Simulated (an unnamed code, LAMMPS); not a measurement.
Crystalline C, 1000 atoms, one frame of classical dynamics at 1500 K, cell scaled from the potential's lattice parameter to the PBE one and held. Cell 17.86 × 17.86 × 17.86 Å, C1000, 1000 atoms. Prepared with Erhart-Albe potential (SiC_Erhart-Albe.tersoff) (LAMMPS): 30 ps at 1500 K at fixed volume, last frame. 

Basis: localised support functions (accuracy medium) on a full density matrix. k-points: zone centre alone; occupations: Fermi-Dirac, 0.13 eV; spin polarisation not allowed. Scalar-relativistic, no spin-orbit coupling.

### Question
Predict the bonding from PBE, support functions at accuracy medium on the grid of 420 eV in the unnamed code.

### Answer

* **coordination (neighbours within 1.787 Å)**: 100.0 % 4-fold
* **C-C bonds, mean ± spread**: 1.550 ± 0.059 Å
* **bond angles, mean ± spread**: 109.4° ± 3.7°
* **pressure (static part)**: 4.52 GPa
